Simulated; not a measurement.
# ZnF2: response to strain

Base system: ZnF2 in the rutile structure (space group P4_2/mnm, No. 136; a = 4.801 Å, c = 3.175 Å).

Strains are applied to the cell and any free atomic positions relax.

Calculations: PBE (PAW; 420 eV plane waves; without spin-orbit coupling).

Notes on the quantities. pressure: mean of the normal stresses, compression positive.

```json
[
 {"isotropic strain (%)": "0", "pressure (GPa)": "0.0"},
 {"isotropic strain (%)": "0.6", "pressure (GPa)": "-1.7"},
 {"isotropic strain (%)": "1.2", "pressure (GPa)": "-3.2"},
 {"isotropic strain (%)": "1.8", "pressure (GPa)": "?"},
 {"isotropic strain (%)": "2.4", "pressure (GPa)": "-5.8"},
 {"isotropic strain (%)": "3", "pressure (GPa)": "-6.9"}
]
```

Q: Fit P = P₀ − Bδ + Cδ² with δ = (1 + ε)³ − 1 to the rows shown and predict the withheld row.

A: Least squares on the printed values gives P₀ = 0.0 GPa, B = 96.3 GPa (at held cell shape), C = 238 GPa (largest residual 0.0 GPa); this predicts -4.6 GPa, and the run gives -4.6 GPa, in agreement.

No phonon test of stability was made.
